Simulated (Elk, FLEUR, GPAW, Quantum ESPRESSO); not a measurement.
# Code comparison for EuMg2Bi2 (P-3m1, 5 atoms in the cell)

Self-consistent single point.

```yaml
crystal:
  lattice:
    - [4.83111, 0.00000, 0.00000]
    - [-2.41555, 4.18386, 0.00000]
    - [0.00000, 0.00000, 7.88788]
  atoms:
    - { symbol: Eu, position: [0.00000, 0.00000, 0.00000], spin: 7.0 }
    - { symbol: Mg, position: [0.66667, 0.33333, 0.63047] }
    - { symbol: Mg, position: [0.33333, 0.66667, 0.36953] }
    - { symbol: Bi, position: [0.66667, 0.33333, 0.24898] }
    - { symbol: Bi, position: [0.33333, 0.66667, 0.75102] }
```
(The spins are starting values, not results.)

All programs got the same cell, k-point mesh and kind of occupations, and the same starting moments (in Elk's words: spinpol = true; swidth = 0.00367493 Ha); potentials, basis and cutoffs are each program's usual ones.

```json
[
 {"code": "Elk", "model": "LDA (PW92), all-electron FP-LAPW, Elk's shipped species files, APW+lo basis with extra local orbitals", "largest force (eV/Å)": "–", "size of the net moment (μB/atom)": "1.39", "cutoff": "rgkmax 8"},
 {"code": "GPAW", "model": "LDA (Perdew-Wang 92), GPAW PAW datasets LDA (gpaw-data 1.0.1)", "largest force (eV/Å)": "0.087", "size of the net moment (μB/atom)": "1.39", "cutoff": "850 eV"},
 {"code": "Quantum ESPRESSO", "model": "LDA (PZ), SSSP 1.1.2 efficiency (PBE) pseudopotentials", "largest force (eV/Å)": "0.140", "size of the net moment (μB/atom)": "1.39", "cutoff": "50 Ry"},
 {"code": "FLEUR", "model": "LDA (Perdew-Zunger), all-electron FLAPW (FLEUR), scalar-relativistic valence", "largest force (eV/Å)": "0.101", "size of the net moment (μB/atom)": "1.39", "cutoff": "Kmax 3.9 1/bohr"}
]
```

Size of the force on each atom (eV/Å): Sizes of forces hide their directions.

```
code                Eu1    Mg2    Mg3    Bi4    Bi5
----------------  -----  -----  -----  -----  -----
GPAW              0.000  0.023  0.023  0.087  0.087
Quantum ESPRESSO  0.000  0.008  0.008  0.140  0.140
FLEUR             0.000  0.028  0.028  0.101  0.101
```

A dash marks a value that a program does not give, or that is left out as unsure.

The spread over the programs that give each value: largest force within 0.053 eV/Å; size of the net moment within 0.00 μB/atom.

The starting cell comes from a database of computed structures (which also holds hypothetical and non-ambient phases and stackings), without a prior relaxation at this level. Its lattice was rescaled by a random factor within 2.5 % of one. On Elk's run: Spin-orbit coupling is off. With one magnetic atom in the cell only a parallel order is possible. With U or open f shells several self-consistent states can exist. The f electrons are in the valence without U or exact exchange, which can misplace them near the Fermi level. Spin-orbit terms, which matter for f shells, are left out. Values depend on the basis (sphere radii, cutoffs, local orbitals), which need not be converged. Without a gap this mesh is coarse (it stands for a supercell whose shortest vector is 16 Å).

Problem. Why do the programs differ, and what cannot be compared?

Solution. Differences of this kind can come from the potentials, where these differ, and from what each basis and cutoff leave unconverged. The valence holds different numbers of electrons (GPAW 67, Quantum ESPRESSO 51, FLEUR 67). The zero of total energies and Fermi levels follows the potentials and each program's conventions, so they are not compared here. Elk and FLEUR treat all electrons, but the usual bases taken here (sphere radii, linearisation, local orbitals, empty states) were not tested for convergence, so the values are no reference for the others. The same LDA comes in different parametrisations, which differ slightly. Site moments depend on each program's spheres or projections; the total moment of the cell does not.

The shared mesh is coarse (it stands for a supercell whose shortest vector is 16 Å), so the values are not converged in it.

Left out of this page: unnamed code (with a known weakness of the program).
